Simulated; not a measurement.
## Response to strain in HfS2

Take HfS2 in the CdI2 type structure (space group P-3m1, No. 164; a = 3.606 Å, c = 5.768 Å; layered, stacked along the Cartesian z axis) as the base. Axes: x lies along a and z along c of the hexagonal cell.

Strains are applied to the cell and any free atomic positions relax; under biaxial strain the out-of-plane vector relaxes too.

Calculations: unnamed code, PBE-D3(BJ), PAW, cutoff 420 eV, no spin-orbit coupling.

Candidates:
(a) biaxial strain +1.50 %, plane normal [001], relaxed out of plane
(b) biaxial strain −2.50 %, plane normal [001], relaxed out of plane
(c) biaxial strain +1.00 %, plane normal [001], relaxed out of plane

### Question
Order them by out-of-plane strain, lowest first.

### Answer
(a) biaxial strain +1.50 %, plane normal [001], relaxed out of plane (-0.58 %), (c) biaxial strain +1.00 %, plane normal [001], relaxed out of plane (-0.38 %), (b) biaxial strain −2.50 %, plane normal [001], relaxed out of plane (+0.84 %)

Whether these cells are dynamically stable was not tested.
